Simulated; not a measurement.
End structure of the (111) surface of cubic BaZrO3 in its 1x1 cell (cut with top plane Zr, bottom plane Zr), relaxed from an ideal cut (the real face may reconstruct), outermost plane spacing 1.22 Å in the ideal cut (one of several cuts of this face), with 1 Zr a cell over the bulk's ratio:

```xyz
26
Lattice="5.9783 0.0000 0.0000 -2.9891 5.1773 0.0000 0.0000 0.0000 28.5000" Properties=species:S:1:pos:R:3 pbc="T T T"
Zr     2.9891     1.7258     8.3857
Ba     0.0000     3.4516     9.5487
O      1.5038     0.8682     9.2878
O      4.4745     0.8682     9.2878
O      2.9891     3.4409     9.2878
Zr     0.0000     0.0000    10.5591
Ba     2.9891     1.7258    11.9502
O      1.4929     4.3134    11.7463
O     -1.4929     4.3134    11.7463
O      0.0000     1.7278    11.7463
Zr     0.0000     3.4516    13.0214
Ba     0.0000     0.0000    14.2500
O     -1.4946     2.5887    14.2500
O      1.4946     2.5887    14.2500
O      2.9891     0.0000    14.2500
Zr     2.9891     1.7258    15.4786
Ba     0.0000     3.4516    16.5498
O      1.4963     0.8639    16.7537
O      4.4820     0.8639    16.7537
O      2.9891     3.4496    16.7537
Zr     0.0000     0.0000    17.9409
Ba     2.9891     1.7258    18.9513
O      1.4853     4.3091    19.2122
O     -1.4853     4.3091    19.2122
O      0.0000     1.7364    19.2122
Zr     0.0000     3.4516    20.1143
```

Model: 26-atom slab, Ba5O15Zr6, 12.2 Å thick at the start, 5x5x1 mesh, Fermi-Dirac 0.025 eV, dipole correction, all atoms relaxed; held to the start's symmetry, so lower structures may exist; no spin (no spin-polarised run to compare, though such a face may carry moments), no spin-orbit, no U. The slab shows no gap over 0.04 eV on its mesh.

Question: Give the ionisation potential (bulk valence edge below the top vacuum level) at the level PBE.

Answer: 7.51 eV

Question: Give the work function of the top face at the level PBE.

Answer: 3.75 eV
